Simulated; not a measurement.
# CdCu2GeSe4, response to strain

Consider CdCu2GeSe4 (space group I-42m, No. 121; a = 5.7302 Å, c = 11.0241 Å).

Strains are applied to the cell and any free atomic positions relax.

Level of theory: plane-wave PAW DFT at the PBEsol level (unnamed code 420 eV), no spin-orbit coupling.

Notes on the quantities. pressure: mean of the normal stresses, compression positive.

```
isotropic strain (%)  pressure (GPa)
--------------------  --------------
0                                0.0
0.75                               ?
1.5                             -2.7
2.25                            -3.8
3                               -4.7
```

**Question.** Fit P = P₀ − Bδ + Cδ² with δ = (1 + ε)³ − 1 to the rows shown and predict the withheld row.

**Answer.** Least squares on the printed values gives P₀ = 0.0 GPa, B = 67.4 GPa (at held cell shape), C = 180 GPa (largest residual 0.0 GPa); this predicts -1.4 GPa, and the run gives -1.4 GPa, in agreement.

The mesh was chosen for an insulator and is coarse for the gapless case. No phonon test of stability was made. All final runs are without spin polarisation.
